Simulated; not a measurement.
## SnS2 (model structure, started from the CdCl2 type, R-3m, No. 166, 3 atoms in the cell): enthalpy of formation by level of theory

No measured value is used here.

| level (code) | value (eV/atom) |
|---|---|
| PBE | -0.398 |
| PBEsol | -0.421 |
| PBE-D3(BJ) | -0.440 |

Density-functional levels without +SOC have no spin–orbit coupling, which shifts binding energies of heavy elements. Each level is taken at its own relaxed cell. The program's density-functional and Hartree–Fock values are scalar-relativistic unless marked +SOC, with PAW data made under PBE.

A model structure was made by putting elements into a prototype or built by hand; it is no filed structure, need not be a known phase, and can be a saddle point held by its symmetry.

The program is a quantum-chemistry and plane-wave code.
